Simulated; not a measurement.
# ZnF2: energy against strain

ZnF2 (rutile, P4_2/mnm, 11.603 Å³/atom at rest, c along z) under an equal strain ε in the (001) plane with the normal axis free, as in a coherent film. PBEsol in a plane-wave DFT program (PAW, default set), 420 eV, 7×7×11 Γ-centred mesh, Fermi-Dirac smearing 0.05 eV; ions are relaxed within the symmetry of each cell.

Here s stands for strain and y for E less E0.

```
strain (%)  E less E0 (meV/atom)
----------  --------------------
-3.00                          ?
-1.20                       1.42
-0.60                       0.37
0.00                        0.00
0.60                        0.32
1.20                        1.33
```

Task: Fit y against s with a parabola, and predict the withheld value at s = -3.00.

Result: Least squares gives y = 0.001 - 0.0383·s + 0.9544·s². Residuals (row less fit): -0.001, 0.002, -0.001, -0.002, 0.001; standard error 0.002 (degrees of freedom: 2). Twice the quadratic coefficient over the volume, 2 × 0.9544 meV × 10⁴ × 0.1602 / 11.603 Å³, is twice the biaxial elastic modulus of this plane = 264 ± 0.6 GPa. At the withheld row, y = 0.001 - 0.0383 × (-3.0) + 0.9544 × (-3.0)² = 8.705 meV/atom. The calculation gives 9.10 meV/atom, 0.395 meV/atom above the prediction (4.3 % of the range of y in the table). The row lies outside the fitted rows, so this is an extrapolation. The fitted rows scatter only by rounding.

One order more, fitted to all 11 runs of the series, follows each within 0.01, so the miss is the next term of a smooth law. Rows are the converged runs of the series near zero and its far end; series whose fitted rows scatter by over a few per cent of the range, as at a crossing or softening among them, aren't shown in this form. Most that stay on the fit to the last digits aren't either.
